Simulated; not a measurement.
# PBE against r2SCAN: CaO, biaxial strain +1.19 %, plane normal [110], relaxed out of plane

Take CaO in the rock salt structure (space group Fm-3m, No. 225; a = 4.831 Å) as the base. Axes: x, y, z lie along the cube axes.

(Cell as relaxed with PBE.)

Levels (PAW): PBE (420 eV, no SOC); r2SCAN (500 eV, without spin-orbit coupling).

Each level relaxes its own structure.

| base | PBE | r2SCAN |
|---|---|---|
| volume per atom | 14.09 Å³ | 13.78 Å³ |
| lattice parameter a | 4.831 Å | 4.795 Å |
| band gap | 3.66 eV | 4.20 eV |

One thing is altered: tensile biaxial strain of 1.19 % in the plane normal to [110], as in epitaxy on a mismatched substrate; the out-of-plane cell vector and the atoms relax.

```tsv
quantity	PBE	r2SCAN
out-of-plane strain	-0.61 %	?
band gap	3.61 eV	?
smallest direct gap	4.00 eV	?
```

Task: What does r2SCAN give?

Result: 
- out-of-plane strain, r2SCAN: -0.64 %
- band gap, r2SCAN: 4.15 eV
- smallest direct gap, r2SCAN: 4.54 eV

PBE's band gap lies 0.54 eV below r2SCAN's; PBE's smallest direct gap lies 0.54 eV below r2SCAN's. Neither level is exact; r2SCAN is the comparison here, not a measurement.

A biaxial case was relaxed in a doubled cell and then solved in the primitive one. Stability against distortions was not tested.
